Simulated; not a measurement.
# How the lattice parameter c of Ti2Ga (P6₃/mmc, No. 194) moves with the method

No measured value is used here.

### Question
Put these levels in order of the lattice parameter c that they give for Ti2Ga (P6₃/mmc, No. 194), smallest first: LDA, PBE, PBEsol.

### Answer
LDA (5.307 Å), PBEsol (5.383 Å), PBE (5.466 Å)

The program's density-functional and Hartree–Fock values are scalar-relativistic unless marked +SOC, with PAW data made under PBE.
